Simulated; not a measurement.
The parent structure is CdTe in the zinc blende structure (space group F-43m, No. 216).

```xyz
2
Lattice="0.0000 3.2444 3.2444 3.2444 0.0000 3.2444 3.2444 3.2444 0.0000" Properties=species:S:1:pos:R:3 pbc="T T T"
Cd     0.0000     0.0000     0.0000
Te     1.6222     1.6222     1.6222
```

Method: DFT with PBEsol, PAW potentials and a 420 eV plane-wave cutoff, no SOC.

Strains are applied to the cell and any free atomic positions relax.

One change was made to it. Results:

```csv
quantity,base,after
energy relative to the base (free energy F),0 meV/atom,+17 meV/atom
"valley order (the lowest conduction-band minima on the path, energy above the VBM, named in the base's zone)",Γ 0.65 eV; L along ⟨111⟩ 1.74 eV,Γ 0.83 eV; L along ⟨111⟩ 1.79 eV
"hole mass (degenerate bands, along [100])","0.056, 0.51, 0.51 mₑ (at Γ)","0.066, 0.46, 0.46 mₑ (at Γ)"
```

Problem. What was done to the base?
A) isotropic strain −3.00 %
B) isotropic strain −1.00 %
C) isotropic strain −2.00 %
D) isotropic strain −1.50 %

Solution. C, isotropic strain −2.00 %. For comparison, the valley order in the other runs: isotropic strain −1.50 % gives Γ 0.78 eV; L along ⟨111⟩ 1.78 eV; isotropic strain −1.00 % gives Γ 0.74 eV; L along ⟨111⟩ 1.76 eV; isotropic strain −3.00 % gives Γ 0.92 eV; L along ⟨111⟩ 1.81 eV; X along ⟨100⟩ 2.29 eV.

Spin-orbit coupling, missing from the scalar runs, can matter with Te. Effective masses come from finite differences of ±0.01 Å⁻¹. Stability against distortions was not tested.
